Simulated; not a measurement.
Base system: Si in the diamond structure (space group Fd-3m, No. 227; a = 5.4338 Å).

Structures relaxed with PBEsol/PAW, no SOC.

Base:

Simulated powder pattern, Mo Kα, λ = 0.71073 Å (kinematic, ideal powder, no thermal factors, no anomalous dispersion; the 10 strongest lines at most, above 2 %, up to 2θ = 40°):

```json
[
 {"2θ (°)": "13.01", "I/Imax (%)": "100", "hkl": "(111)"},
 {"2θ (°)": "21.32", "I/Imax (%)": "75", "hkl": "(220)"},
 {"2θ (°)": "25.05", "I/Imax (%)": "47", "hkl": "(311)"},
 {"2θ (°)": "30.33", "I/Imax (%)": "13", "hkl": "(400)"},
 {"2θ (°)": "33.13", "I/Imax (%)": "20", "hkl": "(331)"},
 {"2θ (°)": "37.37", "I/Imax (%)": "27", "hkl": "(422)"},
 {"2θ (°)": "39.73", "I/Imax (%)": "14", "hkl": "(511)"}
]
```

After one change:

Simulated powder pattern, Mo Kα, λ = 0.71073 Å (kinematic, ideal powder, no thermal factors, no anomalous dispersion; the 10 strongest lines at most, above 2 %, up to 2θ = 40°):

```
2θ (°)  I/Imax (%)
------  ----------
12.60          100
20.64           80
24.25           50
29.35           14
32.05           21
36.15           29
38.43           16
```

Problem. Which of these changes matches the shifts?
(A) Si → Te
(B) Si → P
(C) Si → Mo
(D) Si → Os

Solution. C, Si → Mo. Its volume per atom is 22.08 Å³ against 20.05 Å³, and its space group is Fd-3m (No. 227).

Relaxations started from symmetric cells, and stability against distortions was not tested. As relaxed here, Mo, Os, P and Te are hypothetical phases, not in the database extracts checked. All final runs are without spin polarisation.
